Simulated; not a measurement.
Consider a (001) superlattice of 7 unit cells of SrTiO3 and 3 of BaTiO3 (both in the cubic perovskite type), in-plane lattice that of SrTiO3; the cell holds Sr7O30Ti10Ba3 (BaTiO3 held in this type, which need not be the stable form; untilted and non-polar, as the cell's symmetry holds it, where a distortion can lie lower).

The numbers are results of PBE (plane waves to 420 eV, PAW), not measurements. Scalar-relativistic, without spin–orbit coupling; the runs are not spin-polarised; PBE gaps are too small against experiment. Its k-point mesh 6×6×1, Fermi–Dirac width 0.01 eV.

Predict its period and gap.


```
Quantity                                                                                  Result
-------------------------------------------------------------------------  ---------------------
period                                                                                   39.81 Å
in-plane lattice vector                                                                  3.936 Å
strain of bulk BaTiO3 held on this lattice, in plane and along the normal  -2.06 %, then +1.61 %
PBE gap of the superlattice over the mesh and listed points off it                       1.81 eV
```
